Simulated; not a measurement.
## Worked sum: energy of configuration A over configuration B

Consider the energy of configuration A over configuration B. The value is E(A) − E(B).

A: a slab of Zr (hcp, P6₃/mmc) cut along (0001), 53 atoms, hexagonal cell of 9.55 Å (78.9 Å²), symmetry Cm within 0.02 Å, 12.7 Å thick under 15 Å of vacuum, in-plane vectors held at the crystal's; planes from bottom to top: Zr9 × 4 | O3 | Zr9 | H | CH2 | H, its two faces unlike (dipole correction applied); added, foreign or displaced atoms, above the top plane and within the planes: two times O bound to 6 Zr at 2.22–2.31 Å; O bound to 6 Zr at 2.22–2.28 Å; CH3 bound through C to 3 Zr at 2.29–2.62 Å; H bound to 3 Zr at 2.12–2.23 Å; spin state with PBE: run without spin.

B: a slab of Zr (hcp, P6₃/mmc) cut along (0001), 53 atoms, hexagonal cell of 9.55 Å (78.9 Å²), symmetry P1 within 0.02 Å, 13.9 Å thick under 17 Å of vacuum, in-plane vectors held at the crystal's; planes from bottom to top: Zr9 × 4 | O3 | Zr9 | H2 | CH2, its two faces unlike (dipole correction applied); added, foreign or displaced atoms, above the top plane and within the planes: two times O bound to 6 Zr at 2.21–2.31 Å; O bound to 6 Zr at 2.22–2.27 Å; CH4 bound through C to 1 Zr at 2.63 Å; spin state with PBE: run without spin.

The program with PAW potentials; structures come from PBE+D3(BJ) relaxations, nuclei static, no net charge. The program runs with its default PAW set. Larger cells are relaxed from a start prepared with the learned potential CHGNet, on a coarser mesh till forces fall under 0.03 eV/Å, which some starts already meet. Space groups of crystals are read within 0.01 Å. Cell A has symmetry Cm within 0.02 Å and got no random move, so less symmetric positions, which may lie lower, weren't tried.

Total energies of the cells in eV, at zero smearing width. They compare only within one column; the weights balance every element.

```tsv
cell	atoms	weight	PBE+D3(BJ)
A: Zr(0001) slab with CH3 + H + 3 O	53	+1	-190303.35061
B: Zr(0001) slab with CH4 + 3 O	53	−1	-190302.15788
```

PBE+D3(BJ): (-190303.35061) − (-190302.15788) = -1.193 eV.
